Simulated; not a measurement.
System: LiAlO₂ (R-3m, No. 166, 4 atoms in the cell; start mp-8001; another space group than a measured phase of this formula). Method: r²SCAN+rVV10 (plane waves, PAW).

Run with plane-wave cutoff 500 eV, 16×16×16 k mesh, Fermi–Dirac smearing 0.05 eV, scalar-relativistic PAW data made under PBE.

Cell (relaxed at this level):

```yaml
crystal:
  lattice:
    - [1.39601, 0.80599, 4.70092]
    - [-1.39601, 0.80599, 4.70092]
    - [0.00000, -1.61198, 4.70092]
  atoms:
    - { symbol: Li, position: [0.00000, 0.00000, 0.00000] }
    - { symbol: Al, position: [0.50000, 0.50000, 0.50000] }
    - { symbol: O, position: [0.23876, 0.23876, 0.23876] }
    - { symbol: O, position: [0.76124, 0.76124, 0.76124] }
```

Task: Give the computed band gap.

Result: 
band gap: 7.51 eV (on the SCF k mesh)

Note: the relaxation could not lower the start's symmetry, so the cell can be a saddle point above a distorted one.

Computed values are for the static lattice.

It cost very roughly 110 core-seconds of CPU time.

A start named mp-… is a Materials Project structure, which need not be a measured phase.
